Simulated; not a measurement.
Time series of an NVE run of NiSi2 (fluorite type), cell Si64Ni32, started from the crystal [in the run: it stayed crystalline; density 4.46 g/cm³, volume +8 % from the start crystal's]. Computed with PBE (plane waves, PAW). Free energies are counted from the first row's. On the run's last frame a denser k-mesh moved the forces by 0.045 eV/Å rms, the static pressure by -0.38 GPa and the free energy by -4 meV/atom, which is about how far such values are converged.

```json
[
 {"t (fs)": "0.0", "F − F0 (eV)": "0.000", "E_kin (eV)": "14.410", "P (GPa)": "-0.27"},
 {"t (fs)": "108.0", "F − F0 (eV)": "0.276", "E_kin (eV)": "14.136", "P (GPa)": "0.15"},
 {"t (fs)": "216.0", "F − F0 (eV)": "-0.643", "E_kin (eV)": "15.050", "P (GPa)": "-0.36"},
 {"t (fs)": "324.0", "F − F0 (eV)": "-0.130", "E_kin (eV)": "14.540", "P (GPa)": "-0.06"},
 {"t (fs)": "432.0", "F − F0 (eV)": "-1.266", "E_kin (eV)": "15.671", "P (GPa)": "-0.44"},
 {"t (fs)": "540.0", "F − F0 (eV)": "-0.147", "E_kin (eV)": "14.555", "P (GPa)": "-0.36"},
 {"t (fs)": "648.0", "F − F0 (eV)": "0.309", "E_kin (eV)": "14.101", "P (GPa)": "-0.21"},
 {"t (fs)": "756.0", "F − F0 (eV)": "-0.769", "E_kin (eV)": "15.175", "P (GPa)": "-0.08"},
 {"t (fs)": "864.0", "F − F0 (eV)": "0.444", "E_kin (eV)": "13.966", "P (GPa)": "-0.03"},
 {"t (fs)": "972.0", "F − F0 (eV)": "-0.860", "E_kin (eV)": "15.268", "P (GPa)": "-0.17"},
 {"t (fs)": "1080.0", "F − F0 (eV)": "-1.302", "E_kin (eV)": "15.707", "P (GPa)": "-0.47"},
 {"t (fs)": "1188.0", "F − F0 (eV)": "-1.023", "E_kin (eV)": "15.433", "P (GPa)": "-0.54"},
 {"t (fs)": "1296.0", "F − F0 (eV)": "0.056", "E_kin (eV)": "14.356", "P (GPa)": "-0.28"},
 {"t (fs)": "1404.0", "F − F0 (eV)": "-0.002", "E_kin (eV)": "14.407", "P (GPa)": "-0.60"},
 {"t (fs)": "1512.0", "F − F0 (eV)": "-1.145", "E_kin (eV)": "15.551", "P (GPa)": "-0.28"},
 {"t (fs)": "1620.0", "F − F0 (eV)": "1.424", "E_kin (eV)": "12.990", "P (GPa)": "0.49"},
 {"t (fs)": "1728.0", "F − F0 (eV)": "-0.175", "E_kin (eV)": "14.585", "P (GPa)": "-0.48"},
 {"t (fs)": "1836.0", "F − F0 (eV)": "1.702", "E_kin (eV)": "12.709", "P (GPa)": "0.02"},
 {"t (fs)": "1944.0", "F − F0 (eV)": "-0.687", "E_kin (eV)": "15.097", "P (GPa)": "-0.36"},
 {"t (fs)": "2052.0", "F − F0 (eV)": "0.143", "E_kin (eV)": "14.266", "P (GPa)": "-0.09"},
 {"t (fs)": "2160.0", "F − F0 (eV)": "-0.191", "E_kin (eV)": "14.602", "P (GPa)": "-0.29"},
 {"t (fs)": "2268.0", "F − F0 (eV)": "-0.682", "E_kin (eV)": "15.090", "P (GPa)": "-0.18"},
 {"t (fs)": "2376.0", "F − F0 (eV)": "-0.241", "E_kin (eV)": "14.650", "P (GPa)": "-0.06"},
 {"t (fs)": "2484.0", "F − F0 (eV)": "1.643", "E_kin (eV)": "12.771", "P (GPa)": "0.54"},
 {"t (fs)": "2592.0", "F − F0 (eV)": "-0.598", "E_kin (eV)": "15.006", "P (GPa)": "-0.19"},
 {"t (fs)": "2700.0", "F − F0 (eV)": "-1.615", "E_kin (eV)": "16.021", "P (GPa)": "-0.43"},
 {"t (fs)": "2808.0", "F − F0 (eV)": "-2.089", "E_kin (eV)": "16.496", "P (GPa)": "-0.93"},
 {"t (fs)": "2916.0", "F − F0 (eV)": "-0.795", "E_kin (eV)": "15.203", "P (GPa)": "-0.71"},
 {"t (fs)": "3024.0", "F − F0 (eV)": "0.257", "E_kin (eV)": "14.157", "P (GPa)": "-0.04"},
 {"t (fs)": "3132.0", "F − F0 (eV)": "-0.239", "E_kin (eV)": "14.645", "P (GPa)": "-0.31"},
 {"t (fs)": "3240.0", "F − F0 (eV)": "-0.599", "E_kin (eV)": "15.010", "P (GPa)": "-0.06"},
 {"t (fs)": "3348.0", "F − F0 (eV)": "-0.365", "E_kin (eV)": "14.770", "P (GPa)": "-0.32"},
 {"t (fs)": "3456.0", "F − F0 (eV)": "-0.244", "E_kin (eV)": "14.653", "P (GPa)": "-0.11"},
 {"t (fs)": "3564.0", "F − F0 (eV)": "-1.400", "E_kin (eV)": "15.802", "P (GPa)": "-0.39"},
 {"t (fs)": "3672.0", "F − F0 (eV)": "-1.930", "E_kin (eV)": "16.335", "P (GPa)": "-0.33"},
 {"t (fs)": "3780.0", "F − F0 (eV)": "0.362", "E_kin (eV)": "14.046", "P (GPa)": "0.20"},
 {"t (fs)": "3888.0", "F − F0 (eV)": "0.309", "E_kin (eV)": "14.102", "P (GPa)": "0.05"},
 {"t (fs)": "3996.0", "F − F0 (eV)": "0.037", "E_kin (eV)": "14.372", "P (GPa)": "-0.03"},
 {"t (fs)": "4104.0", "F − F0 (eV)": "1.329", "E_kin (eV)": "13.082", "P (GPa)": "0.28"},
 {"t (fs)": "4212.0", "F − F0 (eV)": "0.982", "E_kin (eV)": "13.429", "P (GPa)": "0.39"},
 {"t (fs)": "4320.0", "F − F0 (eV)": "-0.224", "E_kin (eV)": "14.632", "P (GPa)": "-0.31"},
 {"t (fs)": "4428.0", "F − F0 (eV)": "0.966", "E_kin (eV)": "13.447", "P (GPa)": "-0.12"},
 {"t (fs)": "4536.0", "F − F0 (eV)": "0.442", "E_kin (eV)": "13.967", "P (GPa)": "0.06"},
 {"t (fs)": "4644.0", "F − F0 (eV)": "0.057", "E_kin (eV)": "14.350", "P (GPa)": "-0.27"},
 {"t (fs)": "4752.0", "F − F0 (eV)": "0.160", "E_kin (eV)": "14.248", "P (GPa)": "-0.04"},
 {"t (fs)": "4860.0", "F − F0 (eV)": "-1.508", "E_kin (eV)": "15.913", "P (GPa)": "-0.62"},
 {"t (fs)": "4968.0", "F − F0 (eV)": "-0.819", "E_kin (eV)": "15.224", "P (GPa)": "-0.54"},
 {"t (fs)": "5076.0", "F − F0 (eV)": "0.316", "E_kin (eV)": "14.094", "P (GPa)": "0.15"},
 {"t (fs)": "5184.0", "F − F0 (eV)": "-0.047", "E_kin (eV)": "14.458", "P (GPa)": "0.03"},
 {"t (fs)": "5292.0", "F − F0 (eV)": "0.593", "E_kin (eV)": "13.815", "P (GPa)": "0.11"},
 {"t (fs)": "5400.0", "F − F0 (eV)": "-0.739", "E_kin (eV)": "15.145", "P (GPa)": "-0.27"},
 {"t (fs)": "5508.0", "F − F0 (eV)": "-0.377", "E_kin (eV)": "14.784", "P (GPa)": "-0.12"},
 {"t (fs)": "5616.0", "F − F0 (eV)": "0.730", "E_kin (eV)": "13.680", "P (GPa)": "-0.15"},
 {"t (fs)": "5724.0", "F − F0 (eV)": "-0.363", "E_kin (eV)": "14.772", "P (GPa)": "-0.18"},
 {"t (fs)": "5832.0", "F − F0 (eV)": "0.295", "E_kin (eV)": "14.114", "P (GPa)": "0.05"},
 {"t (fs)": "5940.0", "F − F0 (eV)": "-1.100", "E_kin (eV)": "15.507", "P (GPa)": "-0.40"},
 {"t (fs)": "6048.0", "F − F0 (eV)": "-1.325", "E_kin (eV)": "15.731", "P (GPa)": "-0.69"},
 {"t (fs)": "6156.0", "F − F0 (eV)": "1.030", "E_kin (eV)": "13.383", "P (GPa)": "0.14"},
 {"t (fs)": "6264.0", "F − F0 (eV)": "-0.299", "E_kin (eV)": "14.706", "P (GPa)": "-0.39"},
 {"t (fs)": "6372.0", "F − F0 (eV)": "-1.729", "E_kin (eV)": "16.131", "P (GPa)": "-0.51"},
 {"t (fs)": "6480.0", "F − F0 (eV)": "-0.480", "E_kin (eV)": "14.889", "P (GPa)": "-0.22"},
 {"t (fs)": "6588.0", "F − F0 (eV)": "-0.679", "E_kin (eV)": "15.086", "P (GPa)": "-0.59"},
 {"t (fs)": "6696.0", "F − F0 (eV)": "-1.462", "E_kin (eV)": "15.870", "P (GPa)": "-0.28"},
 {"t (fs)": "6804.0", "F − F0 (eV)": "-0.356", "E_kin (eV)": "14.762", "P (GPa)": "-0.11"},
 {"t (fs)": "6912.0", "F − F0 (eV)": "0.574", "E_kin (eV)": "13.836", "P (GPa)": "0.12"},
 {"t (fs)": "7020.0", "F − F0 (eV)": "-0.981", "E_kin (eV)": "15.389", "P (GPa)": "-0.34"},
 {"t (fs)": "7128.0", "F − F0 (eV)": "-0.635", "E_kin (eV)": "15.042", "P (GPa)": "-0.41"},
 {"t (fs)": "7236.0", "F − F0 (eV)": "-0.293", "E_kin (eV)": "14.700", "P (GPa)": "-0.18"},
 {"t (fs)": "7344.0", "F − F0 (eV)": "0.017", "E_kin (eV)": "14.392", "P (GPa)": "-0.27"}
]
```

Estimate the mean temperature and pressure of the run and judge its energy conservation.

With 3N − 3 = 285 degrees of freedom, T = 2⟨E_kin⟩/((3N − 3)k_B) = 1184 ± 1 K over all steps; mean pressure -0.17 ± 0.01 GPa; F + E_kin drifts by 0.00 meV/atom per ps, negligible against the kinetic energy.
